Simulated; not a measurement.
Starting geometry of a relaxation of a model of amorphous Ge-Sb-Te (Ge14Sb28Te56), as a machine-learned potential (CHGNet) left it. It is a model cell: composition and starting density were chosen by hand, and all elements were melted together.

```
CELL_PARAMETERS angstrom
     14.81447     0.00000     0.00000
      0.00000    14.81447     0.00000
      0.00000     0.00000    14.81447
ATOMIC_POSITIONS crystal
  Ge 0.21801 0.40545 0.30937
  Ge 0.20831 0.56242 0.95425
  Ge 0.57975 0.55462 0.59832
  Ge 0.71790 0.95356 0.09851
  Ge 0.63120 0.33134 0.25494
  Ge 0.84353 0.65559 0.61367
  Ge 0.03730 0.56472 0.43875
  Ge 0.03552 0.03747 0.27151
  Ge 0.11156 0.03245 0.54703
  Ge 0.26006 0.14854 0.09681
  Ge 0.79509 0.54421 0.27297
  Ge 0.67428 0.15872 0.84727
  Ge 0.41716 0.90787 0.07283
  Ge 0.82425 0.65986 0.03762
  Sb 0.70943 0.75748 0.39184
  Sb 0.46939 0.98037 0.79737
  Sb 0.97951 0.42386 0.94978
  Sb 0.94916 0.08815 0.01812
  Sb 0.07732 0.60787 0.19024
  Sb 0.09177 0.51539 0.61296
  Sb 0.07007 0.82720 0.03017
  Sb 0.08150 0.78077 0.63875
  Sb 0.43404 0.32233 0.55729
  Sb 0.42116 0.18662 0.98647
  Sb 0.74320 0.97135 0.59587
  Sb 0.54989 0.97518 0.39100
  Sb 0.20192 0.08671 0.80943
  Sb 0.27688 0.03450 0.33511
  Sb 0.44274 0.81773 0.56646
  Sb 0.83800 0.32070 0.13222
  Sb 0.50161 0.68489 0.23493
  Sb 0.82341 0.12968 0.40080
  Sb 0.41644 0.44325 0.11450
  Sb 0.43322 0.23457 0.29490
  Sb 0.59868 0.21766 0.61309
  Sb 0.79412 0.41306 0.70839
  Sb 0.44724 0.67974 0.95766
  Sb 0.32950 0.56657 0.48660
  Sb 0.31070 0.35607 0.79174
  Sb 0.91779 0.89028 0.80792
  Sb 0.67242 0.78597 0.83004
  Sb 0.99403 0.23736 0.61922
  Te 0.37930 0.87178 0.37856
  Te 0.53383 0.00803 0.59378
  Te 0.63212 0.33149 0.78879
  Te 0.03612 0.79955 0.21666
  Te 0.61429 0.52117 0.21521
  Te 0.92408 0.29781 0.80583
  Te 0.97012 0.46224 0.25638
  Te 0.51294 0.66597 0.44340
  Te 0.00014 0.08358 0.82962
  Te 0.22333 0.25057 0.94735
  Te 0.12778 0.01007 0.10356
  Te 0.26440 0.72633 0.59173
  Te 0.64367 0.69070 0.00087
  Te 0.01867 0.27066 0.08068
  Te 0.75594 0.57577 0.45194
  Te 0.41293 0.49318 0.66816
  Te 0.48489 0.77429 0.76302
  Te 0.42650 0.06958 0.16867
  Te 0.42254 0.47682 0.92278
  Te 0.57545 0.94834 0.97338
  Te 0.11414 0.84040 0.83498
  Te 0.34707 0.73096 0.12853
  Te 0.76312 0.17948 0.00256
  Te 0.96450 0.72435 0.48404
  Te 0.73511 0.99016 0.80030
  Te 0.02429 0.16618 0.42624
  Te 0.61308 0.85775 0.23196
  Te 0.60947 0.38669 0.50644
  Te 0.13909 0.47454 0.80371
  Te 0.19489 0.63164 0.35742
  Te 0.40410 0.43048 0.32133
  Te 0.82551 0.71556 0.22063
  Te 0.79411 0.46984 0.00691
  Te 0.21515 0.22303 0.27232
  Te 0.27946 0.69751 0.86222
  Te 0.70533 0.77891 0.63197
  Te 0.24998 0.97676 0.65560
  Te 0.01681 0.62297 0.99458
  Te 0.43768 0.18173 0.79432
  Te 0.32020 0.96228 0.92545
  Te 0.12820 0.92025 0.39441
  Te 0.55335 0.30093 0.08048
  Te 0.81076 0.92490 0.41020
  Te 0.68395 0.56514 0.75488
  Te 0.18127 0.24078 0.67640
  Te 0.80556 0.31827 0.33031
  Te 0.93235 0.42181 0.54844
  Te 0.85794 0.04940 0.20575
  Te 0.79228 0.17805 0.59905
  Te 0.20422 0.40050 0.50566
  Te 0.95778 0.94841 0.61489
  Te 0.21876 0.46121 0.12557
  Te 0.86797 0.87998 0.00789
  Te 0.35978 0.16192 0.46629
  Te 0.94158 0.68875 0.76015
  Te 0.61918 0.14738 0.33656
```

These are PBE-D3(BJ), scalar-relativistic without spin-orbit coupling, PAW (unnamed code default set, large-core Te) (plane waves to 420 eV) values and carry that method's errors. Sampling: the zone centre alone; Fermi-Dirac width 0.05 eV; no spin polarisation. One k-point is coarse where levels lie close to the Fermi energy, as here: forces can move by some tenths of an eV/Å on a denser mesh. The cell may change its volume and shape.

Bonds are counted up to Ge-Ge 2.85 Å, Ge-Sb 3.11 Å, Ge-Te 3.18 Å, Sb-Sb 3.34 Å, Sb-Te 3.40 Å, Te-Te 3.31 Å.

Problem. What does the relaxation do?

Solution. The energy falls by 141 meV/atom in 74 steps, and the largest force component goes from 1.03 to 0.020 eV/Å. The calculation finished and met its thresholds. The volume changes by -4.7 %, to 3098.5 Å³ (the energy change holds a step of up to some meV/atom where a fresh plane-wave basis is taken at the new cell). Stress components of up to 0.0 GPa stay. Mean coordination at one set of cut-offs (metal atoms count anions alone where O, N, F or Cl are present): Ge 4.00 to 3.79, Sb 4.93 to 4.96, Te 3.39 to 3.46.

Problem. How do the atoms move (Å, apart from the cell's own change and a common shift)?

Solution. 
| atom | dx | dy | dz |
|---|---|---|---|
| Te86 | 0.58 | 0.33 | 1.82 |
| Ge3 | 0.03 | 0.61 | 1.80 |
| Ge4 | -1.18 | 1.34 | -0.18 |
| Te55 | 0.35 | 1.73 | 0.24 |
| Te50 | 0.03 | -0.45 | 1.67 |
| Te62 | -0.41 | 1.47 | -0.58 |
| Sb35 | -0.69 | -0.45 | -1.33 |
| Sb15 | -0.65 | -0.33 | 1.25 |
| Sb21 | 0.95 | -0.39 | -0.90 |
| Sb39 | -1.24 | 0.48 | 0.04 |
| Ge12 | 0.61 | 1.13 | 0.14 |
| Te54 | -0.02 | -0.91 | 0.85 |
| Te65 | 0.41 | -1.13 | -0.31 |
| Te64 | 0.75 | -0.84 | 0.49 |
| Te60 | -0.43 | -1.15 | -0.05 |
| Te95 | 1.01 | -0.58 | -0.24 |
| Ge2 | 0.87 | -0.79 | -0.11 |
| Te58 | -0.01 | 0.24 | 1.15 |
| Te84 | 0.62 | -0.57 | 0.77 |
| Ge13 | 0.24 | 0.18 | -1.09 |
| Sb23 | -0.59 | 0.66 | 0.62 |
| Te71 | -0.89 | 0.58 | -0.19 |
| Te74 | -0.44 | 0.98 | -0.14 |
| Sb26 | 0.81 | -0.68 | 0.14 |
| Te91 | -0.65 | 0.50 | -0.63 |
| Sb16 | -0.62 | 0.45 | -0.64 |
| Sb30 | -0.41 | -0.89 | -0.11 |
| Te47 | 0.41 | 0.28 | -0.82 |
| Sb36 | -0.30 | 0.87 | 0.10 |
| Sb31 | 0.49 | -0.30 | 0.71 |
| Te45 | -0.16 | 0.16 | -0.87 |
| Sb24 | -0.61 | 0.33 | -0.54 |
| Ge6 | 0.11 | -0.51 | -0.71 |
| Te53 | 0.09 | -0.69 | 0.52 |
| Sb19 | 0.76 | 0.18 | -0.37 |
| Te59 | 0.67 | 0.17 | 0.51 |
| Te49 | 0.79 | 0.24 | 0.22 |
| Te48 | -0.70 | 0.33 | -0.36 |
| Te46 | -0.68 | -0.35 | 0.28 |
| Te44 | 0.50 | -0.63 | -0.02 |
| Ge8 | -0.24 | -0.74 | 0.18 |
| Te92 | -0.41 | -0.35 | -0.58 |
| Te81 | -0.35 | 0.61 | -0.35 |
| Te43 | 0.42 | -0.52 | 0.41 |
| Sb18 | 0.33 | -0.48 | 0.50 |
| Te57 | -0.17 | -0.33 | -0.67 |
| Sb41 | 0.69 | 0.34 | 0.05 |
| Te97 | 0.02 | -0.22 | -0.73 |
| Sb17 | 0.08 | -0.75 | 0.09 |
| Te88 | 0.05 | 0.45 | -0.60 |
| Sb29 | -0.70 | -0.04 | 0.26 |
| Te75 | 0.11 | -0.73 | -0.08 |
| Sb37 | 0.50 | 0.49 | 0.22 |
| Te80 | 0.53 | -0.50 | 0.05 |
| Te79 | 0.58 | 0.34 | -0.28 |
| Te67 | 0.09 | 0.63 | -0.30 |
| Te70 | -0.67 | 0.22 | 0.09 |
| Sb42 | -0.61 | -0.30 | 0.01 |
| Te63 | 0.18 | 0.12 | -0.64 |
| Te61 | 0.39 | -0.41 | 0.36 |
| Sb22 | -0.08 | -0.21 | -0.62 |
| Ge11 | 0.19 | 0.44 | -0.45 |
| Te87 | -0.56 | 0.10 | -0.28 |
| Te77 | 0.41 | -0.06 | 0.45 |
| Te52 | -0.55 | 0.05 | -0.27 |
| Sb27 | -0.51 | 0.10 | -0.32 |
| Sb28 | 0.29 | -0.49 | 0.21 |
| Ge9 | 0.06 | 0.34 | -0.49 |
| Te51 | -0.26 | 0.39 | 0.37 |
| Te78 | 0.56 | -0.15 | 0.08 |
| Ge5 | -0.10 | 0.45 | 0.37 |
| Sb38 | -0.16 | -0.53 | 0.16 |
| Ge10 | 0.08 | -0.51 | 0.25 |
| Ge7 | 0.48 | 0.00 | -0.25 |
| Ge14 | -0.34 | 0.37 | 0.16 |
| Te56 | -0.13 | -0.02 | 0.48 |
| Te94 | 0.21 | -0.38 | -0.22 |
| Te72 | 0.42 | 0.13 | -0.21 |
| Te83 | 0.12 | -0.41 | 0.24 |
| Te66 | -0.06 | 0.08 | -0.47 |
| Te82 | -0.29 | 0.35 | -0.16 |
| Sb34 | -0.43 | -0.18 | 0.04 |
| Sb25 | 0.37 | 0.26 | 0.02 |
| Ge1 | -0.03 | 0.37 | -0.20 |
| Te76 | -0.05 | -0.40 | -0.05 |
| Sb32 | -0.18 | 0.22 | -0.26 |
| Te93 | 0.28 | 0.22 | 0.10 |
| Te98 | -0.26 | -0.06 | 0.25 |
| Sb40 | 0.26 | 0.16 | 0.00 |
| Te69 | -0.19 | -0.01 | -0.24 |
| Te68 | -0.23 | 0.18 | 0.00 |
| Sb33 | 0.13 | 0.17 | 0.19 |
| Sb20 | -0.19 | -0.15 | -0.14 |
| Te89 | -0.19 | -0.17 | -0.03 |
| Te73 | 0.08 | 0.08 | 0.15 |
| Te90 | -0.16 | -0.08 | 0.00 |
| Te96 | -0.17 | 0.00 | 0.03 |
| Te85 | -0.03 | 0.01 | -0.03 |
